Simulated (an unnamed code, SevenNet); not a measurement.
For Ti2Ga (P6₃/mmc, No. 194), the machine-learned potential SevenNet-l3i5 (trained on PBE and PBE+U data) gives:

| Item | Result |
|---|---|
| lattice parameter a | 4.531 Å |
| c axis length | 5.474 Å |

### Question
What does LDA in the unnamed code (plane waves, PAW) give for the same quantities?

### Answer

- lattice constant a: 4.434 Å (drops by 2.1 %)
- lattice parameter c: 5.307 Å (drops by 3.1 %)

Changes are worked out from the printed values.

Unless a cell is named, each level is at its own relaxed cell (SevenNet-l3i5 16.22, LDA 15.06 Å³/atom).

The unnamed code's density-functional and Hartree–Fock values are scalar-relativistic unless marked +SOC, with PAW data made under PBE.

The unnamed code is a first-principles code.
